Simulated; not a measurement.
## Quick settings and what they miss: Si2Mo (P6_222, 9 atoms in the cell)

Self-consistent single point.

```
Si2Mo
1.0
    4.56667     0.00000     0.00000
   -2.28334     3.95485     0.00000
    0.00000     0.00000     6.55278
Si Mo
6 3
Direct
  0.16387   0.83613   0.83333
  0.32774   0.16387   0.16667
  0.16387   0.32774   0.50000
  0.83613   0.16387   0.83333
  0.67226   0.83613   0.16667
  0.83613   0.67226   0.50000
  0.50000   0.00000   0.50000
  0.50000   0.50000   0.83333
  0.00000   0.50000   0.16667
```

Method: LDA (PW92), PAW files made with PBE (plane waves).

Base settings: basis.ecutwfc = 420 eV; kpoints.mp_grid.grid = 7 7 4; hamiltonian.xc = lda; hamiltonian.pseudopotentials = {kind: paw} (the program's default PAW files); scf.occupations.method = gaussian; scf.occupations.width = 0.272 eV.

Tight run (finer mesh or higher cutoff; not a proven limit): basis.ecutwfc: 420 eV → 590 eV; kpoints.mp_grid.grid: 7 7 4 → 10 10 6; scf.convergence.dr2_threshold: default (1e-07 eV) → 1e-09 eV. It gave Fermi level (on the code's own zero) 16.63 eV; pressure -2.27 GPa; largest force (vector length) 0.047 eV/Å.

Quick runs, as changes from the base:
- A: the base itself
- B: basis.ecutwfc: 420 eV → 210 eV; kpoints.mp_grid.grid: 7 7 4 → 8 8 8
- C: kpoints.mp_grid.grid: 7 7 4 → 4 4 4

Energies are extrapolated to zero smearing width, which holds to low order in the width alone.

The count of work is k-points × plane waves × bands × iterations; it is no time. 

Pressures in the table are the program's without its Pulay estimate, at a fixed set of plane waves; the tight run's value above holds the estimate.

The starting cell comes from a database of computed structures (which also holds hypothetical and non-ambient phases and stackings), without a prior relaxation at this level. Its lattice was rescaled by a random factor within 2.5 % of one. Spin polarisation is off.

```tsv
run	energy less tight (meV/atom)	pressure less tight (GPa)	largest miss in a force vector (eV/Å)	count of work / tight
A	0.6	0.02	0.000	0.23
B	719.9	-44.97	0.014	0.15
C	3.5	0.06	0.000	0.12
```

Among the runs at the tight run's level, the energy misses run from 0.6 to 719.9 meV/atom.

Left out of this page: 3 runs of the series unsound by tests on forces, stress, charge or solver warnings.

Keys are those of the program.
